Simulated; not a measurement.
Base system: ZrSnO3 in the cubic perovskite structure, with Sn on the A site and Zr on the B site inside the oxygen octahedra (space group Pm-3m, No. 221; a = 4.129 Å; a hypothetical phase, not in the database extracts checked).

Levels (PAW): PBEsol (420 eV, no spin-orbit coupling); r2SCAN (500 eV, without spin-orbit coupling); HSE06 (420 eV, scalar-relativistic without spin-orbit coupling).

One geometry, relaxed with PBEsol, under each level:

| level | band gap | lowest conduction level above the VBM at special points | pressure |
|---|---|---|---|
| PBEsol | 1.69 eV | X 1.69 eV; Γ 3.27 eV; M 3.48 eV; R 4.92 eV | 0.01 GPa |
| r2SCAN | (withheld) | (withheld) | (withheld) |
| HSE06 | 2.66 eV | X 2.66 eV; Γ 4.54 eV; M 4.56 eV | – |

Q: Give the withheld r2SCAN results.

A: 
- r2SCAN, band gap: 2.11 eV
- r2SCAN, lowest conduction level above the VBM at special points: X 2.11 eV; Γ 3.80 eV; M 3.90 eV; R 5.34 eV
- r2SCAN, pressure: 2.44 GPa

Single points use the geometry relaxed with PBEsol. Their cutoffs differ, which shifts pressures a little. HSE06 gaps are upper bounds (no full band path). No phonon test of stability was made. Many cubic perovskites are stable only at high temperature; tilts and polar distortions were not tested.
